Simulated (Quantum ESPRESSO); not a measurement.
Worked example: self-consistent single point of body-centred cubic Sb (not the rhombohedral phase stable at ambient pressure) with half of its atoms taken out (1 atom left in the cell) in Quantum ESPRESSO.

Level of theory: LDA (PZ), GBRV 1.5 ultrasoft (LDA) pseudopotentials (plane waves; Quantum ESPRESSO).

The change in words: 2 x 1 x 1 supercell, one Sb atom taken out, nothing relaxed; K_POINTS: automatic 12 12 12 0 0 0 → automatic 6 12 12 0 0 0. Reference geometry:
```
Sb
1.0
   -1.86198     1.86198     1.86198
    1.86198    -1.86198     1.86198
    1.86198     1.86198    -1.86198
Sb
1
Direct
  0.00000   0.00000   0.00000
```

Reference input (self-consistent single point, DFT, LDA (PZ), plane waves, GBRV 1.5 ultrasoft (LDA) pseudopotentials): ecutwfc = 40 Ry; ecutrho = 200 Ry; occupations = smearing; smearing = gauss; degauss = 0.0073499 Ry; potentials = {Sb: sb_lda_v1.4.uspp.F.UPF}; K_POINTS = automatic 12 12 12 0 0 0; conv_thr = 1e-11 Ry; mixing_beta = 0.3. This run's input differs from it in these lines:

```diff
@@ -9,3 +9,3 @@
    ibrav = 0
-   celldm(1) = 6.09445965
+   celldm(1) = 12.18891930
    nat = 1
@@ -26,8 +26,8 @@
   -0.57735027     0.57735027     0.57735027
-   0.57735027    -0.57735027     0.57735027
-   0.57735027     0.57735027    -0.57735027
+   0.28867514    -0.28867514     0.28867514
+   0.28867514     0.28867514    -0.28867514
 ATOMIC_POSITIONS crystal
-Sb    0.00000000    0.00000000    0.00000000
+Sb    0.50000000    0.00000000    0.00000000
 K_POINTS automatic
-12 12 12  0 0 0
+6 12 12  0 0 0
```

Output, abridged:

```
     Self-consistent Calculation

     iteration #  1     ecut=    40.00 Ry     beta= 0.30

     total energy              =    -184.48889511 Ry
     estimated scf accuracy    <       1.20646562 Ry

     iteration #  2     ecut=    40.00 Ry     beta= 0.30

     total energy              =    -184.45405761 Ry
     estimated scf accuracy    <       0.19916453 Ry

     iteration #  3     ecut=    40.00 Ry     beta= 0.30

     total energy              =    -184.49487363 Ry
     estimated scf accuracy    <       0.00405133 Ry

   [... 6 blocks of this kind left out ...]

     iteration # 10     ecut=    40.00 Ry     beta= 0.30

     total energy              =    -184.49538971 Ry
     estimated scf accuracy    <          1.2E-10 Ry

     iteration # 11     ecut=    40.00 Ry     beta= 0.30
     End of self-consistent calculation

     Number of k-points >= 100: set verbosity='high' to print the bands.

     the Fermi energy is     3.3983 ev

!    total energy              =    -184.49538971 Ry
     estimated scf accuracy    <          2.7E-12 Ry
     smearing contrib. (-TS)   =      -0.00035874 Ry
     internal energy E=F+TS    =    -184.49503097 Ry

     convergence has been achieved in  11 iterations

     Forces acting on atoms (cartesian axes, Ry/au):

     atom    1 type  1   force =     0.00000000    0.00000000    0.00000000

     Total force =     0.000000     Total SCF correction =     0.000000

          total   stress  (Ry/bohr**3)                   (kbar)     P=      -56.08
  -0.00046036   0.00000000   0.00000000          -67.72        0.00        0.00
   0.00000000  -0.00034165   0.00025909            0.00      -50.26       38.11
   0.00000000   0.00025909  -0.00034165            0.00       38.11      -50.26

   JOB DONE.
```

The run converged in 11 iterations. Against the reference run the free energy goes up by 810 meV/atom. With every second atom missing, this is a crystal at half the density and not an isolated vacancy, so the difference is no estimate of a dilute vacancy's formation energy.

The starting cell comes from a database of computed structures (which also holds hypothetical and non-ambient phases and stackings), without a prior relaxation at this level. Its lattice was rescaled by up to half a per cent.
